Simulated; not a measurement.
One thermal frame of WSi2 (C11b type), cell Si36W18, with the crystal as the starting point [in the run: it stayed crystalline; mean temperature 311 K (target 300 K); density 9.64 g/cm³, volume +2 % from the start crystal's], 300 K, computed (plane waves, PAW) at several levels on the same positions and k-sampling (2x2x2 mesh shifted by half a step); no spin polarisation or spin-orbit coupling.

The frame comes from MD with PBE. The base level is PBE (cutoff 420 eV), whose static pressure on this k-sampling is -0.3 GPa. On the run's last frame a denser k-mesh moved the forces by 0.047 eV/Å rms, the static pressure by 0.10 GPa and the free energy by 3 meV/atom, which is about how far such values are converged. That check is the base level's. Differences between levels on one k-sampling err less than the absolute values. Cutoffs of the other levels: 500 eV for r2SCAN, the files' default (420 eV for most) otherwise. Volume per atom 13.78 Å³.

| level | static pressure less the base's (GPa) | rms force change from the base (eV/Å) | cost |
|---|---|---|---|
| PBE | 0 | 0 | (base) |
| r2SCAN | [?] | [?] | (not compared) |

Problem. Some entries are withheld; supply them.

Solution. 
- r2SCAN, static pressure less the base's (GPa): -4.4
- r2SCAN, rms force change from the base (eV/Å): 0.05

The program is a code for electronic structure.
